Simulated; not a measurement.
Au on the 1x1 (110) surface of rutile TiO2 (cut with top plane O), one in a 2x1 cell, energies for each (38.9 Å²). Energies are against an atom of fcc Au, without zero-point or thermal terms; each row is named by its start.

Host crystal: rutile TiO2, with a band gap (PBE, scalar-relativistic without spin-orbit coupling).

These are PBE (plane waves to 420 eV, PAW) values and carry that method's errors.

Slab: 49 atoms, 12.7 Å thick at the start under the adsorbate; k 4x3x1, smearing 0.01 eV, dipole-corrected; 24 atoms held, the rest relaxed; each run with such symmetry as its start has; spin-polarised, no spin-orbit, no U, no dispersion correction.

A negative adsorption energy means that the adsorbate is more stable on the surface than in its reference. Starts that drift may end in the same place. Heights count from the host atoms within 0.3 Å of the top one. Moments of ungapped slabs depend on the mesh.

```csv
starting site,E_ads (eV),height (Å),nearest host atom (Å),bonded to,change of the vacuum step (eV),lateral drift (Å),moment (μB)
top O,2.83,2.19,O 2.17,O,0.00,0.0,0.9
over Ti at depth 1.1 Å (the adsorbate is not bonded to the surface),2.99,2.67,O 3.05,none within bonding distance,0.42,0.0,1.0
over O at depth 1.2 Å,2.80,1.15,O 2.50,no short bond (O at 2.50 Å; 2 Ti at 3.12 Å),-0.06,0.7,1.0
```
